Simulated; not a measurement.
Effect of isotropic strain +0.17 % on SnTe

The parent structure is SnTe in the rock salt structure (space group Fm-3m, No. 225; a = 6.371 Å).

Modification: the cell is scaled by 1.0017 in all directions; the atoms relax in the strained cell.

Method: r2SCAN/PAW, no spin-orbit coupling, earlier PAW set. Settings: 13×13×13 k-points, 0.05 eV Fermi–Dirac smearing.

| quantity | base | changed | shift |
|---|---|---|---|
| space group | Fm-3m (No. 225) | Fm-3m (No. 225) | – |
| energy relative to the base (free energy F) | 0 meV/atom | +0.1 meV/atom | +0.1 meV/atom |
| pressure | 0.00 GPa | -0.22 GPa | -0.22 GPa |
| band gap | 0.13 eV | 0.15 eV | +0.02 eV |
| gap character | direct at L | direct at L | – |
| width of the top valence band | 3.96 eV | 3.92 eV | -0.04 eV |
| electron mass (principal values) | 0.065, 0.14, 0.14 mₑ (at L) | 0.071, 0.14, 0.14 mₑ (at L) | – |
| valley order (the lowest conduction-band minima on the path, energy above the VBM, named in the base's zone) | L along ⟨111⟩ 0.13 eV; a point along ⟨110⟩, about 0.6 Å⁻¹ from Γ 0.63 eV; a point along ⟨100⟩, about 0.3 Å⁻¹ from Γ 1.00 eV | L along ⟨111⟩ 0.15 eV; a point along ⟨110⟩, about 0.6 Å⁻¹ from Γ 0.64 eV; a point along ⟨100⟩, about 0.3 Å⁻¹ from Γ 1.01 eV | – |

Cost of the whole job for the changed cell (relaxation, final SCF and bands): around 80 core-seconds (rough).

Spin-orbit coupling, left out here, matters for SnTe: in the real rock salt phase the band edges at L are inverted, and an inverted gap shrinks on expansion, so the rise of the gap shown here can change sign once the coupling is included. Effective masses come from finite differences of ±0.01 Å⁻¹. No phonon test of stability was made. SnTe is a narrow-gap semiconductor in experiment too.
